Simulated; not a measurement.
For PdTe (model structure, started from the CsCl type, Pm-3m, No. 221, 2 atoms in the cell), PBEsol (PAW) gives:

* **equilibrium lattice constant a**: 3.392 Å
* **cohesive energy**: 3.77 eV/atom

**Question.** What does r²SCAN+rVV10 (PAW) give for the same quantities?

**Answer.** 
- lattice constant a: 3.422 Å (increases by 0.9 %)
- cohesive energy: 3.54 eV/atom (decreases by 0.23 eV/atom)

Changes are worked out from the printed values.

Unless a cell is named, each level is at its own relaxed cell (PBEsol 19.51, r²SCAN+rVV10 20.03 Å³/atom).

Levels without +SOC leave out spin–orbit coupling, which shifts energies and cells of such heavy elements.

The program's density-functional and Hartree–Fock values are scalar-relativistic unless marked +SOC, with PAW data made under PBE.

A model structure was made by putting elements into a prototype or built by hand; it is no filed structure, need not be a known phase, and can be a saddle point held by its symmetry.

The program is an electronic-structure code.
